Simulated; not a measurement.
Start from Hf in the hcp (Mg type) structure (space group P6_3/mmc, No. 194; a = 3.1591 Å, c = 4.9999 Å).

Structures relaxed with DFT with PBEsol, PAW potentials and a 420 eV plane-wave cutoff, scalar-relativistic without spin-orbit coupling.

Base:

Simulated powder pattern, Mo Kα, λ = 0.71073 Å (kinematic, ideal powder, no thermal factors, no anomalous dispersion; the 8 strongest lines at most, above 2 %, up to 2θ = 40°):

```
2θ (°)  I/Imax (%)    hkl
------  ----------  -----
14.93           23  (100)
16.34           25  (002)
17.03          100  (101)
22.20           17  (102)
26.00           21  (110)
28.92           23  (103)
30.87           26  (112)
31.25           19  (201)
```

Modification: an isotropic linear strain of −1.98 %; the atoms relax in the strained cell.

Question: Predict the new powder pattern.

Answer: 
Simulated powder pattern, Mo Kα, λ = 0.71073 Å (kinematic, ideal powder, no thermal factors, no anomalous dispersion; the 8 strongest lines at most, above 2 %, up to 2θ = 40°):

| 2θ (°) | I/Imax (%) | hkl |
|---|---|---|
| 15.23 | 23 | (100) |
| 16.68 | 25 | (002) |
| 17.38 | 100 | (101) |
| 22.66 | 17 | (102) |
| 26.54 | 21 | (110) |
| 29.51 | 23 | (103) |
| 31.51 | 25 | (112) |
| 31.90 | 18 | (201) |

The indices refer to the base's conventional cell; one index is shown for lines that coincide.

No phonon test of stability was made. The final runs are not spin-polarised.
